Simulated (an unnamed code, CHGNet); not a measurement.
For MgSe (P6₃mc, No. 186, 4 atoms in the cell; start mp-1018040; a measured phase of this formula has another space group), the machine-learned potential CHGNet-r²SCAN (trained on r²SCAN data) gives:

| Item | Value |
|---|---|
| lattice constant a | 4.201 Å |
| c axis length | 6.874 Å |
| formation enthalpy | -1.419 eV/atom |

Task: What does r²SCAN-D4 (plane waves, PAW; the unnamed code) give for the same quantities?

Result: 
- lattice constant a: 4.208 Å (rises by 0.2 %)
- lattice parameter c: 6.792 Å (shrinks by 1.2 %)
- formation enthalpy: -1.483 eV/atom (moves by -0.064 eV/atom)

Changes are worked out from the printed values.

Unless a cell is named, each level is at its own relaxed cell (CHGNet-r²SCAN 26.26, r²SCAN-D4 26.04 Å³/atom).

Caveats: a distance lies near a switch of the dispersion term, which can move the cell (r²SCAN-D4); the relaxation could not lower the start's symmetry, so the cell can be a saddle point above a distorted one (CHGNet-r²SCAN, r²SCAN-D4). The unnamed code's density-functional and Hartree–Fock values are scalar-relativistic unless marked +SOC, with PAW data made under PBE.

A start named mp-… is a Materials Project structure, which need not be a measured phase.
